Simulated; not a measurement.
Starting structure for the (11-20) surface of hcp Cd in its 1x1 cell, outermost plane spacing 1.52 Å in the ideal cut.

```xyz
16
Lattice="5.2568 0.0000 0.0000 0.0000 5.7126 0.0000 0.0000 0.0000 27.0000" Properties=species:S:1:pos:R:3 pbc="T T T"
Cd     4.3807     4.2845     8.1887
Cd     0.8761     1.4282     8.1887
Cd     1.7523     4.2845     9.7062
Cd     3.5046     1.4282     9.7062
Cd     4.3807     4.2845    11.2237
Cd     0.8761     1.4282    11.2237
Cd     1.7523     4.2845    12.7412
Cd     3.5046     1.4282    12.7412
Cd     4.3807     4.2845    14.2588
Cd     0.8761     1.4282    14.2588
Cd     1.7523     4.2845    15.7763
Cd     3.5046     1.4282    15.7763
Cd     4.3807     4.2845    17.2938
Cd     0.8761     1.4282    17.2938
Cd     1.7523     4.2845    18.8113
Cd     3.5046     1.4282    18.8113
```

Calculation: PBE (plane waves to 420 eV, PAW).

Slab: 16 atoms, 10.6 Å thick at the start; k 7x7x1, smearing 0.1 eV, dipole-corrected; all atoms relaxed; held to the start's symmetry, so lower structures may exist; no spin, no spin-orbit, no U.

Q: Which atoms move most when this structure relaxes, how far, and what energy is gained?

A: the energy falls by 0.35 eV. Moves over a fifth of the largest (Å, atoms counted from 1):

| atom | Δx | Δy | Δz |
|---|---|---|---|
| Cd3 | 0.25 | 0.00 | -0.25 |
| Cd4 | -0.25 | 0.00 | -0.25 |
| Cd13 | 0.25 | 0.00 | 0.25 |
| Cd14 | -0.25 | 0.00 | 0.25 |
| Cd1 | 0.30 | 0.00 | -0.13 |
| Cd2 | -0.30 | 0.00 | -0.13 |
| Cd15 | 0.30 | 0.00 | 0.13 |
| Cd16 | -0.30 | 0.00 | 0.13 |
| Cd5 | 0.17 | 0.00 | -0.04 |
| Cd6 | -0.17 | 0.00 | -0.04 |
| Cd11 | 0.17 | 0.00 | 0.04 |
| Cd12 | -0.17 | 0.00 | 0.04 |
| Cd7 | 0.16 | 0.00 | -0.06 |
| Cd8 | -0.16 | 0.00 | -0.06 |
| Cd9 | 0.16 | 0.00 | 0.06 |
| Cd10 | -0.16 | 0.00 | 0.06 |

Path of the relaxation:

| step | E − E_final (eV) | largest force component (eV/Å) |
|---|---|---|
| 1 | 0.351 | 0.299 |
| 2 | 0.127 | 0.141 |
| 3 | 0.004 | 0.052 |
| 4 | 0.000 | 0.019 |
